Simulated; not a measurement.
GaSb/ZnTe (001) superlattice on ZnTe, mixed-anion interfaces in a 2x1 pattern

A (001) superlattice of 6 double layers of GaSb and 6 of ZnTe (both in the zinc blende type), in-plane lattice that of ZnTe; at each interface one plane holds the two anions half and half, in a 2x1 pattern; the cell holds Te12Sb12Ga12Zn12.

Computed with PBE (plane waves to 420 eV, PAW). No spin–orbit coupling; with elements this heavy it can move edges by tenths of an eV. Its k-point mesh 4×7×1, Fermi–Dirac width 0.01 eV.

| Item | Value |
|---|---|
| period | 37.30 Å |
| in-plane lattice vector | 8.740 Å |
| PBE gap of the superlattice over the mesh and listed points off it | under 0.05 eV, a closing that PBE's small gaps can cause |

```xyz
48
Lattice="8.7398 0.0000 0.0000 0.0000 4.3699 0.0000 0.0000 0.0000 37.2964" Properties=species:S:1:pos:R:3 pbc="T T T"
Te     2.1850     0.0000    37.2960
Sb     6.5549     0.0000    -0.0040
Ga     2.1850     2.1850     1.6707
Ga     6.5549     2.1850     1.4958
Sb    -0.0467     2.1850     3.1361
Sb     4.4166     2.1850     3.1361
Ga     0.0204     0.0000     4.6935
Ga     4.3495     0.0000     4.6935
Sb     2.1850     0.0000     6.2734
Sb     6.5549     0.0000     6.2359
Ga     2.1850     2.1850     7.8302
Ga     6.5549     2.1850     7.7967
Sb    -0.0110     2.1850     9.3739
Sb     4.3809     2.1850     9.3739
Ga    -0.0122     0.0000    10.9332
Ga     4.3821     0.0000    10.9332
Sb     2.1850     0.0000    12.4745
Sb     6.5549     0.0000    12.5116
Ga     2.1850     2.1850    14.0275
Ga     6.5549     2.1850    14.0778
Sb     0.0246     2.1850    15.6124
Sb     4.3454     2.1850    15.6124
Ga    -0.1080     0.0000    17.1640
Ga     4.4779     0.0000    17.1640
Te     2.1850     0.0000    18.7133
Sb     6.5549     0.0000    18.8177
Zn     2.1850     2.1850    20.3300
Zn     6.5549     2.1850    20.2499
Te    -0.0047     2.1850    21.8401
Te     4.3746     2.1850    21.8401
Zn     0.0178     0.0000    23.3908
Zn     4.3522     0.0000    23.3908
Te     2.1850     0.0000    24.9503
Te     6.5549     0.0000    24.9153
Zn     2.1850     2.1850    26.4947
Zn     6.5549     2.1850    26.4662
Te    -0.0099     2.1850    28.0226
Te     4.3798     2.1850    28.0226
Zn    -0.0109     0.0000    29.5697
Zn     4.3808     0.0000    29.5697
Te     2.1850     0.0000    31.0929
Te     6.5549     0.0000    31.1316
Zn     2.1850     2.1850    32.6330
Zn     6.5549     2.1850    32.6849
Te     0.0273     2.1850    34.2045
Te     4.3426     2.1850    34.2045
Zn    -0.0740     0.0000    35.7580
Zn     4.4439     0.0000    35.7580
```
